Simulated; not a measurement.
Consider a periodic stack without vacuum, rock-salt YP (0 0 1) on zinc-blende InP (0 0 1) (film strained to the substrate, faces as cut): substrate slab In6P5, film P4Y4, surface cells [[1, 0], [1, 1]] and [[1, 0], [1, 1]], film strained by +5.1 and +5.1 %, faces In/In and PY/PY as cut (like faces can put a slab off its formula). Its start:

```xyz
19
Lattice="4.2144 0.0000 -0.0371 0.0000 4.2144 -0.0171 1.1528 0.2351 27.9312" Properties=species:S:1:pos:R:3 pbc="T T T"
In     4.1132     4.1749     4.0924
In     1.8237     1.5618     1.1917
In     4.1189     4.1735    10.0512
In     2.0249     2.0604     7.0942
In     4.2173     4.1181    15.9428
In     2.0046     2.0312    13.0418
P      3.9511     2.0324     2.5742
P      4.1410     2.0623     8.5683
P      2.0103     4.1631     5.5880
P      4.1333     2.0089    14.5200
P      2.0218     4.1402    11.5669
P      2.2666     1.3670    21.1630
P      4.3303     3.4599    18.4093
P      2.4053     1.4898    26.6689
P      4.4455     3.5249    23.9021
Y      4.3578     3.4680    21.1676
Y      2.2065     1.3736    18.4521
Y      4.5406     3.6281    26.6128
Y      2.3226     1.3997    23.8997
```

The start was prepared with a machine-learned potential, and the result is one local minimum, with the in-plane cell held and forces under 0.04 eV/Å; the film can end far from its bulk form.

Method: PBE (plane waves to 420 eV, PAW). No spin–orbit coupling; the runs are not spin-polarised; PBE gaps are too small against experiment. Its k-point mesh 7×7×1, Fermi–Dirac width 0.05 eV.

Task: Predict the relaxed interface.

Result: 
| Item | Value |
|---|---|
| interface area | 17.8 Å² |
| period | 28.07 Å |
| gaps between the outermost planes at the two interfaces | 2.47 and 2.47 Å |
| In–Y contacts across the interfaces within 1.22 times the sum of covalent radii | 4, mean 3.49 Å |
| In–P contacts across the interfaces within 1.22 times the sum of covalent radii | 2, mean 2.67 Å |
| estimate of the barrier | withheld, since the Fermi level falls at or inside a band of the host, which a slab this thin can't settle |
